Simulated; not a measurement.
CsBr (Pm-3m), PBEsol, rigid bands: N_c = 4.10e18 cm⁻³ at 300 K and an electron conductivity mass of 0.303 mₑ.

Question: For 1e16 electrons per cm³ at 300 K, place the Fermi level, estimate the Seebeck coefficient of a parabolic band with constant τ, and give mobility and conductivity for τ = 50 fs.

Answer: The level lies k_BT ln(N_c/n) = 0.156 eV below the conduction-band minimum. S ≈ −(k_B/e)[ln(N_c/n) + 5/2] = -734 μV/K, against -733 μV/K from the full bands (mean over directions). μ = eτ/m = 290 cm²/(V·s) and σ = neμ = 0.465 S/cm. τ is assumed, not computed.

Band transport and this doping are assumed; polarons and phonon drag are left out. Spin-orbit coupling is left out.
